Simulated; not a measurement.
## K2MgH4: element substitutions

Base system: K$_{2}$MgH$_{4}$ (space group I4/mmm, No. 139).

```
K2MgH4
1.0
   -2.00526     2.00526     6.76844
    2.00526    -2.00526     6.76844
    2.00526     2.00526    -6.76844
K Mg H
2 1 4
Direct
  0.64401   0.64401   0.00000
  0.35599   0.35599   0.00000
  0.00000   0.00000   0.00000
  0.00000   0.50000   0.50000
  0.50000   0.00000   0.50000
  0.85208   0.85208   0.00000
  0.14792   0.14792   0.00000
```

Each row replaces one element on all its sites; cell and atoms are relaxed.

All numbers come from r2SCAN, scalar-relativistic without spin-orbit coupling, earlier PAW set.

| case | shortest interatomic distance | band gap |
|---|---|---|
| base | 2.002 Å | 4.04 eV |
| Mg → Lu | 2.094 Å | zero |
| Mg → Sr | 2.347 Å | 3.35 eV |
| H → Ag | 2.588 Å | zero |

Stability against distortions was not tested. As relaxed here, K2LuH4, K2SrH4 and K2MgAg4 are hypothetical phases, not in the database extracts checked. The final runs are not spin-polarised. An odd electron count without spin: K2LuH4.
